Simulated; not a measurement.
Rock-salt VN (cubic form, which distorts at low temperature), treated with PBEsol (plane waves, PAW).

Run with plane-wave cutoff 500 eV, 12×16×1 k mesh (along the axes of the cell as run), Fermi–Dirac smearing 0.05 eV, scalar-relativistic PAW data made under PBE.

Question: What does this level give for the surface energy of the (110) face and work function of the (110) face?

Answer: 
- surface energy of the (110) face: 2.11 J/m²
- work function of the (110) face: 4.17 eV

Note: symmetry holds this phase in the static bulk calculation, where it need not be a minimum.

The slab of 24 atoms is relaxed and unreconstructed. On relaxation its V layers pair up, with alternating short and long spacings right through the centre, so its interior is no longer cubic and the surface energy includes the energy gained by that distortion.

Static lattice: no zero-point or thermal effects.

It cost very roughly 70 core-minutes of CPU time.
